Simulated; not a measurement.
Hypothetical diamond Zr, thickness series

Take Zr in the diamond structure (space group Fd-3m, No. 227; a = 6.137 Å; a hypothetical phase, not in the database extracts checked) as the base. Axes: x, y, z lie along the cube axes.

Free-standing slabs (2 atom(s) a layer) normal to [110] with 15 Å of vacuum; in-plane cell held at bulk.

Level of theory: PBEsol (PAW; 420 eV plane waves; no spin-orbit coupling).

Notes on the quantities. layer's space group: with vacuum.

| change | shortest interatomic distance | thickness between the outermost nuclei | layer's space group |
|---|---|---|---|
| base | 2.657 Å | – | – |
| 1 layer | 2.449 Å | – | Pmma (No. 51) |
| 3 layers | 2.440 Å | 3.70 Å | Pmma (No. 51) |
| 4 layers | 2.657 Å | 2.68 Å | Cmme (No. 67) |
| 5 layers | 2.518 Å | 6.74 Å | Pmma (No. 51) |
| 6 layers | 2.515 Å | 7.77 Å | Pmna (No. 53) |
| 7 layers | 2.405 Å | 9.57 Å | Pmma (No. 51) |

The atoms of each slab were relaxed from their bulk positions, and the slabs rebuild strongly. The one cut with 4 layers collapses into two flat atomic planes and ends thinner than the one with 3 layers. The shortest distance therefore follows no smooth trend with thickness.

 

Stability against distortions was not tested. All final runs are without spin polarisation. Ordinary hcp Zr is non-magnetic, but that does not settle the matter for these hypothetical structures.
